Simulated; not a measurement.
Run on CdIn2S4 (P1, 14 atoms in the cell): relaxation of the atoms.

Method: PBE, PAW files (plane waves).

The change in words: atoms moved at random; relax: default → atoms; relax.f_tol: default → 0.03 eV/Å. Reference geometry:
```yaml
crystal:
  lattice:
    - [0.00000, 5.46306, 5.46306]
    - [5.46306, 0.00000, 5.46306]
    - [5.46306, 5.46306, 0.00000]
  atoms:
    - { symbol: Cd, position: [0.00000, 0.00000, 0.00000] }
    - { symbol: Cd, position: [0.25000, 0.25000, 0.25000] }
    - { symbol: In, position: [0.62500, 0.62500, 0.12500] }
    - { symbol: In, position: [0.62500, 0.12500, 0.62500] }
    - { symbol: In, position: [0.62500, 0.62500, 0.62500] }
    - { symbol: In, position: [0.12500, 0.62500, 0.62500] }
    - { symbol: S, position: [0.38462, 0.38462, 0.84614] }
    - { symbol: S, position: [0.86538, 0.40386, 0.86538] }
    - { symbol: S, position: [0.38462, 0.38462, 0.38462] }
    - { symbol: S, position: [0.40386, 0.86538, 0.86538] }
    - { symbol: S, position: [0.38462, 0.84614, 0.38462] }
    - { symbol: S, position: [0.86538, 0.86538, 0.40386] }
    - { symbol: S, position: [0.84614, 0.38462, 0.38462] }
    - { symbol: S, position: [0.86538, 0.86538, 0.86538] }
```

Reference input (self-consistent single point, DFT, PBE, plane waves, PAW files): basis.ecutwfc = 420 eV; kpoints.mp_grid.grid = 5 5 5; hamiltonian.xc = pbe; hamiltonian.pseudopotentials = {kind: paw} (the program's default PAW files); scf.occupations.method = gaussian; scf.occupations.width = 0.05 eV. This run's input differs from it in these lines:

Input:
```diff
@@ -7,16 +7,16 @@
   atoms:
-    - { symbol: Cd, position: [0.000000, 0.000000, 0.000000] }
-    - { symbol: Cd, position: [0.250000, 0.250000, 0.250000] }
-    - { symbol: In, position: [0.625000, 0.625000, 0.125000] }
-    - { symbol: In, position: [0.625000, 0.125000, 0.625000] }
-    - { symbol: In, position: [0.625000, 0.625000, 0.625000] }
-    - { symbol: In, position: [0.125000, 0.625000, 0.625000] }
-    - { symbol: S, position: [0.384620, 0.384620, 0.846140] }
-    - { symbol: S, position: [0.865380, 0.403860, 0.865380] }
-    - { symbol: S, position: [0.384620, 0.384620, 0.384620] }
-    - { symbol: S, position: [0.403860, 0.865380, 0.865380] }
-    - { symbol: S, position: [0.384620, 0.846140, 0.384620] }
-    - { symbol: S, position: [0.865380, 0.865380, 0.403860] }
-    - { symbol: S, position: [0.846140, 0.384620, 0.384620] }
-    - { symbol: S, position: [0.865380, 0.865380, 0.865380] }
+    - { symbol: Cd, position: [-0.000648, 0.000313, -0.000013] }
+    - { symbol: Cd, position: [0.248609, 0.253058, 0.247301] }
+    - { symbol: In, position: [0.629530, 0.625709, 0.123986] }
+    - { symbol: In, position: [0.624143, 0.129859, 0.626522] }
+    - { symbol: In, position: [0.629644, 0.619161, 0.625025] }
+    - { symbol: In, position: [0.122832, 0.624768, 0.626450] }
+    - { symbol: S, position: [0.383881, 0.386786, 0.845290] }
+    - { symbol: S, position: [0.870608, 0.396690, 0.866570] }
+    - { symbol: S, position: [0.385385, 0.381355, 0.388188] }
+    - { symbol: S, position: [0.402990, 0.864848, 0.865765] }
+    - { symbol: S, position: [0.384494, 0.843339, 0.387568] }
+    - { symbol: S, position: [0.861305, 0.868177, 0.404479] }
+    - { symbol: S, position: [0.841930, 0.388563, 0.381672] }
+    - { symbol: S, position: [0.865298, 0.867373, 0.861198] }
 basis:
@@ -30,2 +30,4 @@
   occupations: { method: gaussian, width: 0.05 }
+relax:
+  f_tol: 0.03
 output:
```

Log, with long lists cut:

```
   [... SCF lines of the steps left out ...]
relax step   1: F+E_penalty+E_count = -46125.65727992 eV  Δ(F+E_penalty+E_count) = +0.000e0 eV  max|allowed force component| = 4.009e-1 eV/Å  Δτ_max = 0.0000 Å  (7 SCF iters, dr2 threshold 2.25e-5 eV, accepted)
relax step   2: F+E_penalty+E_count = -46125.68495842 eV  Δ(F+E_penalty+E_count) = -2.768e-2 eV  max|allowed force component| = 2.020e-1 eV/Å  Δτ_max = 0.0787 Å  (6 SCF iters, dr2 threshold 1.00e-5 eV, accepted)
relax step   3: F+E_penalty+E_count = -46125.71306944 eV  Δ(F+E_penalty+E_count) = -2.811e-2 eV  max|allowed force component| = 4.706e-3 eV/Å  Δτ_max = 0.0406 Å  (6 SCF iters, dr2 threshold 2.55e-6 eV, accepted)
relax step   4: F+E_penalty+E_count = -46125.71306987 eV  Δ(F+E_penalty+E_count) = -4.313e-7 eV  max|allowed force component| = 4.660e-3 eV/Å  Δτ_max = 0.0000 Å  (3 SCF iters, accepted)
Stability not checked: this state was not tested for a lower state beside it, because too few of the mixer's solves of this state at the end of the SCF gave a …
Free energy (F): -46125.713070 eV
Internal energy: -46125.713070 eV  (E = F + TS)
E sigma→0 (E₀):  -46125.713070 eV
Fermi energy:    7.182196 eV
--- Forces (eV/Å), atoms counted from 1 ---
  atom   1  Cd    -0.00038289     0.00219684    -0.00258163
  atom   2  Cd    -0.00002042     0.00025868    -0.00440664
  atom   3  In    -0.00465859    -0.00370346    -0.00117347
  atom   4  In     0.00014221     0.00055056     0.00406085
  atom   5  In     0.00303511     0.00063704     0.00191802
  atom   6  In     0.00158170     0.00274842    -0.00213330
   [... lines left out ...]
    - { symbol: S, position: [0.3843540562107041, 0.8471172046394448, 0.38434730103149684] }
    - { symbol: S, position: [0.8656448496278916, 0.8655841130364471, 0.4029521074322371] }
    - { symbol: S, position: [0.8469545516909469, 0.38402476184543194, 0.384664632839515] }
    - { symbol: S, position: [0.8657269364885835, 0.8656103456831336, 0.8656489771824596] }
```

The run converged. 

Summary of the result:
```
Quantity                                                   Value
------------------------------------------------  --------------
Free energy E − TS (on the zero of these files)   -46125.7131 eV
Top of the valence band (on the code's own zero)         6.58 eV
Gap on the k-point mesh                                  1.19 eV
Pressure                                                1.68 GPa
Largest force (vector length)                         0.006 eV/Å
Relaxation steps                                               4
```

The starting cell comes from a database of computed structures (which also holds hypothetical and non-ambient phases and stackings), without a prior relaxation at this level. For this run, on top of that: atoms moved at random. The program's pressure includes its estimate of the finite-basis (Pulay) stress.

Cost on one core of a shared machine: roughly 10 min.
